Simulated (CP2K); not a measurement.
## Short convergence ladders for ZnNi (P4mm, 2 atoms in the cell)

```
ZnNi
1.0
    2.88046     0.00000     0.00000
    0.00000     2.88046     0.00000
    0.00000     0.00000     2.88046
Zn Ni
1 1
Direct
  0.50000   0.50000   0.51736
  0.00000   0.00000   0.00000
```

Base method: CP2K with PBEsol, GPW, DZVP-MOLOPT-SR-GTH basis, GTH-PBE potentials (GTH_POTENTIALS).

Base settings: CUTOFF = 600 Ry; REL_CUTOFF = 60 Ry; SMEAR/METHOD = GAUSSIAN; SIGMA = 0.1 eV; KPOINTS/SCHEME = MONKHORST-PACK 5 5 5; XC_FUNCTIONAL = PBE:PBESOL; Zn/BASIS_SET = DZVP-MOLOPT-SR-GTH; Zn/POTENTIAL = GTH-PBE-q12; Ni/BASIS_SET = DZVP-MOLOPT-SR-GTH; Ni/POTENTIAL = GTH-PBE-q18.

Core times come from one kind of shared machine, to one figure; runs under 30 s give none.

**The k-point mesh at a smearing width of 0.02 eV**

In this ladder: SIGMA = 0.02 eV. Moved along: GAMMA_CENTERED.

Only quantities that move along the ladder and can be compared are tabulated.

```tsv
KPOINTS/SCHEME	free energy less the last step's (meV/atom)	pressure (GPa)	largest difference of a force vector from the last step's (eV/Å)
MONKHORST-PACK 4 4 4	15.07	-4.42	0.008
MONKHORST-PACK 5 5 5	11.25	-4.26	0.006
MONKHORST-PACK 6 6 6	9.80	-4.53	0.004
MONKHORST-PACK 7 7 7	5.85	-4.54	0.001
MONKHORST-PACK 9 9 9	7.55	-4.46	0.001
MONKHORST-PACK 10 10 10	0.00	-4.71	0.000
```

Coarsest KPOINTS/SCHEME that holds the pressure within 0.2 GPa: not settled: the last two steps still differ by 0.25 GPa, over half the tolerance, so the ladder does not show it.

Coarsest KPOINTS/SCHEME that holds the forces within 0.005 eV/Å of the last step, with all finer ones: MONKHORST-PACK 6 6 6; the step before is off by 0.006 eV/Å.

Coarsest KPOINTS/SCHEME that holds the free energy within 5 meV/atom: not settled: the last two steps still differ by 7.5 meV/atom, over half the tolerance, so the ladder does not show it.

**The width of Fermi-Dirac smearing**

In this ladder: SMEAR/METHOD = FERMI_DIRAC; SIGMA = default; KPOINTS/SCHEME = MONKHORST-PACK 8 8 8; GAMMA_CENTERED = T.

Narrow widths need finer meshes than wide ones, so the last steps can hold mesh noise.

Only quantities that move along the ladder and can be compared are tabulated; pressure and forces are left out, as mesh noise rules them at narrow widths.

| ELECTRONIC_TEMPERATURE | free energy less the last step's (meV/atom) | energy extrapolated to zero width less the last step's (meV/atom) |
|---|---|---|
| 11604.5 K | -997.93 | -34.32 |
| 5802.26 K | -242.63 | 16.66 |
| 3481.36 K | -78.38 | 5.06 |
| 2320.9 K | -32.89 | -2.22 |
| 1160.45 K | -7.76 | -1.90 |
| 580.23 K | 0.00 | 0.00 |

Widest ELECTRONIC_TEMPERATURE that holds the energy extrapolated to zero width within 1 meV/atom: not settled: the last two steps still differ by 1.9 meV/atom, over half the tolerance, so the ladder does not show it.

Widest ELECTRONIC_TEMPERATURE that holds the free energy within 5 meV/atom: not settled: the last two steps still differ by 7.8 meV/atom, over half the tolerance, so the ladder does not show it.

The extrapolation to zero width removes most of the smearing's effect on the energy.

**The width of cold smearing**

In this ladder: SMEAR/METHOD = MARZARI_VANDERBILT; KPOINTS/SCHEME = MONKHORST-PACK 8 8 8; GAMMA_CENTERED = T.

Narrow widths need finer meshes than wide ones, so the last steps can hold mesh noise.

Only quantities that move along the ladder and can be compared are tabulated; pressure and forces are left out, as mesh noise rules them at narrow widths.

| SIGMA | free energy less the last step's (meV/atom) | core time / last (rough) |
|---|---|---|
| 0.3 eV | -2.85 | 0.7 |
| 0.2 eV | -1.63 | 0.5 |
| 0.1 eV | -0.48 | 0.7 |
| 0.05 eV | 0.00 | 1 |

Widest SIGMA that holds the free energy within 1 meV/atom of the last step, with all finer ones: 0.1 eV; the step before is off by 1.6 meV/atom.

On the base run: the starting cell comes from a database of computed structures (which also holds hypothetical and non-ambient phases and stackings), without a prior relaxation at this level. Its lattice was rescaled by up to half a per cent. One atom was moved a little off its site on purpose. Spin polarisation is off. Values carry the incompleteness of an atom-centred basis. The potentials were made for another functional than the one used. In the base run, with a pressure of about -4 GPa the cell is away from its equilibrium volume at this level. Without a gap this mesh is coarse (it stands for a supercell whose shortest vector is 14 Å).

Left out of this page: 4 runs of the series outside the window shown, repeating another row's setting, or not comparable; 2 runs of the series unsound by tests on forces, stress, charge or solver warnings.
